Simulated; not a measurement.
Base system: BeSe in the zinc blende structure (space group F-43m, No. 216; a = 5.1778 Å). Axes: x, y, z lie along the cube axes.

(Cell as relaxed with PBE.)

Levels (PAW): PBE (420 eV, no spin-orbit coupling); r2SCAN (500 eV, no spin-orbit coupling).

Each level relaxes its own structure.

| base | PBE | r2SCAN |
|---|---|---|
| volume per atom | 17.35 Å³ | 17.19 Å³ |
| lattice parameter a | 5.178 Å | 5.162 Å |
| band gap | 2.67 eV | 3.12 eV |

Modification: the symmetric strain tensor [-0.0154 -0.0004 0.0186; -0.0004 0.0001 -0.0011; 0.0186 -0.0011 -0.0078], atoms relaxed at fixed cell.

| quantity | PBE | r2SCAN |
|---|---|---|
| pressure (mean of the normal stresses, compression positive) | 1.89 GPa | 2.02 GPa |
| band gap | 2.39 eV | 2.82 eV |
| energy relative to the base (free energy F) | +8.1 meV/atom | +8.6 meV/atom |

PBE's pressure lies 0.13 GPa below r2SCAN's; PBE's band gap lies 0.437 eV below r2SCAN's; PBE's energy relative to the base lies 0.5 meV/atom below r2SCAN's. Neither level is exact; r2SCAN is the comparison here, not a measurement.

Whether these cells are dynamically stable was not tested.
